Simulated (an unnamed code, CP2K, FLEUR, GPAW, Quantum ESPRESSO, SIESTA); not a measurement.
**Code comparison for GaGeTe₂ (P-3m1, 8 atoms in the cell)**

Self-consistent single point.

```xyz
8
Lattice="4.2218 0.0000 0.0000 -2.1109 3.6561 0.0000 0.0000 0.0000 17.2681" Properties=species:S:1:pos:R:3 pbc="T T T"
Ga     0.0000     2.4374     5.6467
Ga     2.1109     1.2187    11.6214
Ge     2.1109     1.2187    14.2520
Ge     0.0000     2.4374     3.0160
Te     0.0000     2.4374    15.5644
Te     2.1109     1.2187     1.7037
Te     2.1109     1.2187     6.9067
Te     0.0000     2.4374    10.3614
```

All programs got the same cell, k-point mesh and kind of occupations (in the unnamed code's words: kpoints.mp_grid.grid = 5 5 1; scf.occupations.method = gaussian; scf.occupations.width = 0.01 Ry); potentials, basis and cutoffs are each program's usual ones.

```
code                                                                                                                                      model  pressure (GPa)  largest force (eV/Å)  k-points           cutoff
----------------  -----------------------------------------------------------------------------------------------------------------------------  --------------  --------------------  --------  ---------------
SIESTA            GGA PBEsol, numerical atomic orbitals DZP, PseudoDojo PBEsol standard norm-conserving potentials (rewritten from UPF to PSML)           -0.98                 0.302        13      grid 350 Ry
unnamed                                                                                                         PBEsol, PAW files made with PBE           -2.21                 0.215         5          30.9 Ry
GPAW                                                                                      PBEsol, GPAW PAW datasets PBEsol (made by gpaw-setup)           -2.27                 0.249         5           600 eV
CP2K                                                                 PBEsol, GPW, DZVP-MOLOPT-SR-GTH basis, GTH-PBE potentials (GTH_POTENTIALS)           -1.03                 0.108        13      grid 600 Ry
FLEUR                                                                           PBEsol, all-electron FLAPW (FLEUR), scalar-relativistic valence               –                 0.188         5  Kmax 4.3 1/bohr
Quantum ESPRESSO                                                          PBEsol, PseudoDojo standard norm-conserving (PBESOL) pseudopotentials           -2.18                 0.218         5            85 Ry
```

Size of the force on each atom (eV/Å): Sizes of forces hide their directions.

| code | Ga1 | Ga2 | Ge3 | Ge4 | Te5 | Te6 | Te7 | Te8 |
|---|---|---|---|---|---|---|---|---|
| SIESTA | 0.132 | 0.132 | 0.240 | 0.240 | 0.302 | 0.302 | 0.156 | 0.156 |
| unnamed code | 0.093 | 0.093 | 0.131 | 0.131 | 0.215 | 0.215 | 0.174 | 0.174 |
| GPAW | 0.105 | 0.105 | 0.184 | 0.184 | 0.249 | 0.249 | 0.173 | 0.173 |
| CP2K | 0.108 | 0.108 | 0.089 | 0.089 | 0.087 | 0.087 | 0.020 | 0.020 |
| FLEUR | 0.091 | 0.091 | 0.117 | 0.117 | 0.188 | 0.188 | 0.161 | 0.161 |
| Quantum ESPRESSO | 0.095 | 0.095 | 0.136 | 0.136 | 0.218 | 0.218 | 0.175 | 0.175 |

A dash marks a value that a program does not give, or that is left out as unsure.

No clean gap comes from SIESTA, the unnamed code, GPAW, CP2K and Quantum ESPRESSO: levels at the Fermi energy touch, overlap or are partly filled at this smearing.

The spread over the programs that give each value: pressure within 1.29 GPa; largest force within 0.194 eV/Å.

The starting cell comes from a database of computed structures (which also holds hypothetical and non-ambient phases and stackings), without a prior relaxation at this level. On the unnamed code's run: Spin-orbit coupling is off. The run gives no clean gap (levels at the Fermi energy touch, overlap or are partly filled at this smearing), which alone does not show that the compound is a metal. Without a gap this mesh is coarse (it stands for a supercell whose shortest vector is 17 Å).

Task: Why do the programs differ, and what cannot be compared?

Result: Differences of this kind can come from the potentials, where these differ, and from what each basis and cutoff leave unconverged. The valence holds different numbers of electrons (SIESTA 118, the unnamed code 118, GPAW 38, CP2K 58, FLEUR 118, Quantum ESPRESSO 118). The zero of total energies and Fermi levels follows the potentials and each program's conventions, so they are not compared here. SIESTA and CP2K use small atom-centred bases, whose incompleteness enters pressures, forces and empty levels differently from a plane-wave cutoff. FLEUR treats all electrons, but the usual bases taken here (sphere radii, linearisation, local orbitals, empty states) were not tested for convergence, so the values are no reference for the others. The unnamed code's pressure is given at a fixed set of plane waves, as the other plane-wave codes print theirs. The unnamed code's smearing width was typed in Ry to four decimals, so it matches the others to a few per cent. The programs reduce the same mesh by symmetry to different extents, which changes the work and not the result. In the pressure, SIESTA (by 1.23) and CP2K (by 1.17) lie more than 1 GPa from the median of the plane-wave programs. In the force vectors, SIESTA (by 0.520) and CP2K (by 0.304) lie more than 0.08 eV/Å from the median of the plane-wave programs.

The shared mesh is coarse (it stands for a supercell whose shortest vector is 17 Å), so the values are not converged in it.

Left out of this page: ABINIT (with a known weakness of the program); Elk (not drawn, or without a comparable value).

Keys are those of the unnamed code.
